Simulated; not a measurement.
The starting structures come from a database of crystals and need not be the phases stable at ambient conditions.

Here is the system:

```yaml
crystal:
  lattice:
    - [-1.69412, 1.69412, 4.37765]
    - [1.69412, -1.69412, 4.37765]
    - [1.69412, 1.69412, -4.37765]
  atoms:
    - { symbol: Mn, position: [0.00000, 0.00000, 0.00000] }
    - { symbol: Au, position: [0.66033, 0.66033, 0.00000] }
    - { symbol: Au, position: [0.33967, 0.33967, 0.00000] }
```

The cell is taken as given; by PBEsol it stands under a pressure of -6.2 GPa.

Signs of the converged moments (0: under 0.4 μB), in the order of the atoms: + 0 0.

The collinear ferromagnetic order is imposed and was not compared with others. The moments are laid along axes of the conventional cell, in Cartesian components: c = (0.00, 0.00, 1.00); a = (1.00, 0.00, 0.00); a+b = (0.71, 0.71, 0.00). Mesh 22×22×22, Fermi-Dirac width 0.05 eV; energies are free energies at that width, and shape anisotropy is left out.

Predict the easy direction or plane and the energies of the other directions from PBEsol with self-consistent spin-orbit coupling.

Lowest: the plane normal to c; a and a+b are too close to be ranked. E(a) − E(c) = -0.39 meV a cell (-1.2 MJ/m³); E(a+b) − E(c) = -0.39 meV a cell (-1.2 MJ/m³).
